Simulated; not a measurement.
A computed series for MgS: alloy series

The parent structure is MgS in the rock salt structure (space group Fm-3m, No. 225; a = 5.230 Å).

The other end (x = 1) is MgSe in the rock salt structure (space group Fm-3m, No. 225): 20.89 Å³/atom, gap 1.77 eV.

Se replaces a fraction x of S; each row is one arrangement (x, atoms in the cell, starting space group or random), fully relaxed.

Level of theory: plane-wave PAW DFT at the PBE level (unnamed code 420 eV), spin-orbit coupling left out.

```csv
variant,shortest interatomic distance,band gap
base,2.615 Å,2.76 eV
"x(Se) = 0.333, 6 atoms, I4/mmm",2.568 Å,2.38 eV
"x(Se) = 0.333, 6 atoms, Immm",2.597 Å,2.24 eV
"x(Se) = 0.5, 8 atoms, Pmmn",2.612 Å,1.91 eV
"x(Se) = 0.667, 6 atoms, I4/mmm",2.604 Å,2.06 eV
"x(Se) = 0.667, 6 atoms, Immm",2.635 Å,1.95 eV
"x(Se) = 0.75, 8 atoms, P4/mmm",2.619 Å,1.94 eV
"x(Se) = 0.75, 8 atoms, Cmmm",2.682 Å,1.80 eV
```

Each cell is one ordered arrangement of few atoms, which overstates ordering effects compared with a random alloy. Gaps are read on the SCF mesh and a high-symmetry path. No phonon test of stability was made.
